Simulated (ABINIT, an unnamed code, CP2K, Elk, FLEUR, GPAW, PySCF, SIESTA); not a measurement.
**Si (Fd-3m, 2 atoms in the cell) computed with different codes at matched settings**

Self-consistent single point.

```
CELL_PARAMETERS angstrom
      0.00000     2.72185     2.72185
      2.72185     0.00000     2.72185
      2.72185     2.72185     0.00000
ATOMIC_POSITIONS crystal
  Si 0.25000 0.25000 0.25000
  Si 0.00000 0.00000 0.00000
```

Shared settings, as the unnamed code writes them: kpoints.mp_grid.grid = 8 8 8; scf.occupations.method = fermi_dirac; scf.occupations.width = 0.0037 Ry. Potentials and cutoffs stand in the table.

```tsv
code	model	pressure (GPa)	gap on the mesh (eV)	cutoff
unnamed code	PBEsol, PAW files made with PBE	-0.52	0.520	default
ABINIT	PBEsol, norm-conserving pseudopotentials (PseudoDojo nc-sr-04 PBEsol standard)	-0.64	0.518	36 Ry
FLEUR	PBEsol, all-electron FLAPW (FLEUR), scalar-relativistic valence	–	0.523	Kmax 3.9 1/bohr
PySCF	PBESOL, Gaussian basis gth-dzvp-molopt-sr, GTH pseudopotentials gth-pbe, FFT density fitting with multigrid	–	0.555	grid 50 Ha
GPAW	PBEsol, GPAW PAW datasets PBEsol (made by gpaw-setup)	-0.27	0.520	600 eV
Elk	PBEsol, all-electron FP-LAPW, Elk's shipped species files, APW+lo basis with extra local orbitals	–	0.522	rgkmax 8
CP2K	PBEsol, GPW, DZVP-MOLOPT-SR-GTH basis, GTH-PBE potentials (GTH_POTENTIALS)	0.43	0.555	grid 400 Ry
SIESTA	GGA PBEsol, numerical atomic orbitals TZP, PseudoDojo PBEsol standard norm-conserving potentials (rewritten from UPF to PSML)	0.06	0.489	grid 300 Ry
```

A dash marks a value that a program does not give, or that is left out as unsure.

Gaps are read on the mesh.

The spread over the programs that give each value: pressure within 1.07 GPa; gap on the mesh within 0.066 eV.

PySCF, CP2K and SIESTA use small atom-centred bases, whose incompleteness enters pressures, forces and empty levels differently from a plane-wave cutoff. FLEUR and Elk treat all electrons, but the usual bases taken here (sphere radii, linearisation, local orbitals, empty states) were not tested for convergence, so the values are no reference for the others. The unnamed code's pressure is given at a fixed set of plane waves, as the other plane-wave codes print theirs.

The starting cell comes from a database of computed structures (which also holds hypothetical and non-ambient phases and stackings), without a prior relaxation at this level.

Keys are those of the unnamed code.
